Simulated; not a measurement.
Consider the formation energy of BeS (wurtzite, P6₃mc) from the elements. Reaction: S (Fddd) + Be (hcp) → BeS (wurtzite). The sign is products less reactants. The value is per atom of the solid.

BeS (wurtzite, P6₃mc), 4 atoms in the cell, strained: lattice held at the given values; this is a structure built by hand that this text hasn't matched to a measured one, k-point mesh 10×10×5 on the run's own vectors.
```yaml
crystal:
  lattice:
    - [3.39109, 0.00000, 0.00000]
    - [-1.69555, 2.93677, 0.00000]
    - [0.00000, 0.00000, 5.55383]
  atoms:
    - { symbol: Be, position: [0.66667, 0.33333, 0.99995] }
    - { symbol: Be, position: [0.33333, 0.66667, 0.49995] }
    - { symbol: S, position: [0.66667, 0.33333, 0.62525] }
    - { symbol: S, position: [0.33333, 0.66667, 0.12525] }
```

S (Fddd), 32 atoms in the cell, k-point mesh 4×4×4 on the run's own vectors. Conventional cell: a = 10.3249 Å, b = 12.6972 Å, c = 24.3792 Å, α = β = γ = 90.00°.

Be (hcp, P6₃/mmc), 2 atoms in the cell, k-point mesh 30×30×16 on the run's own vectors. Conventional cell: a = b = 2.216 Å, c = 3.496 Å, α = β = 90.00°, γ = 120.00°.

All numbers come from an electronic-structure code, plane waves with PAW, its PAW set soft_1, cutoff 420 eV, 500 eV for r2SCAN. The structures are at rest with PBE+D3(BJ), within the held lattices; other levels are single points on them. HSE06 runs on coarser k-point meshes, mended by the PBE difference between the two meshes. Some cells are metallic or hold partly filled levels, where a hybrid on a coarse mesh is less sure. Neutral cells; Fermi-Dirac smearing of at most 0.10 eV in the solids, energies taken to zero width. The lattices are those relaxed with PBE+D3(BJ) or held as stated, so at other levels the solids can be strained, which adds to the spread. Larger cells are relaxed from a start prepared with the learned potential CHGNet, on a coarser mesh till forces fall under 0.03 eV/Å, which some starts already meet. A dispersion term (D3(BJ), or D4 for r2SCAN) was computed beside these levels and is taken off wherever the name lacks it. Space groups of crystals are read within 0.01 Å. Static lattices, no vibrational contributions. The structures are the rest points that the relaxations reached, not proven lowest.

Question: What is the computed value (PBE+D3(BJ))?

Answer: -1.08 eV/atom, for S (Fddd) + Be (hcp) → BeS (wurtzite).

Question: How does the value move with the functional?

Answer: 
| Level | value (eV/atom) | less PBE+D3(BJ) |
|---|---|---|
| r2SCAN | -1.21 | -0.13 |
| r2SCAN+D4 | -1.24 | -0.16 |
| HSE06 | -1.21 | -0.13 |

The levels shown span 0.16 eV/atom, from r2SCAN+D4 (-1.24) to PBE+D3(BJ) (-1.08).
